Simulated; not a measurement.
A stack in vacuum: Re-slab (2×2) on MoSe2 (√3×√3), started at antiparallel, shifted by (1/3,2/3) (MoSe2 trigonal-prismatic (1H); layers strained to one cell); the local minimum reached from a spacing of 2.9 Å, and another start can end elsewhere.

Computed with PBE+D3(BJ) (plane waves to 420 eV, PAW). No spin–orbit coupling; the runs are not spin-polarised. Its k-point mesh 9×9×1, Fermi–Dirac width 0.05 eV. A dipole correction is on.

### Question
Predict its spacing, binding and band alignment.

### Answer
```
Item                                                                                                                                                                       Value
----------------------------------------------------------------------------------  --------------------------------------------------------------------------------------------
gap between facing atomic planes                                                                                                                                          2.48 Å
step of the vacuum level across the stack (top less bottom)                                                                                                             +0.54 eV
interaction energy of the frozen layers                                                                                                                            -120.3 meV/Å²
interaction energy without the D3 term at this geometry                                                                                                             -48.3 meV/Å²
work functions of the lower and upper faces                                                                                                                     4.27 and 4.82 eV
estimate of the barrier from a rigid shift of the sheet's edges                     withheld, since binding this strong or this close can mix the sheet's bands with the metal's
work function of the free Re-slab face                                                                                                                                   4.83 eV
electron barrier by the Schottky–Mott rule, from the layers frozen as in the stack                                                                                       1.11 eV
```
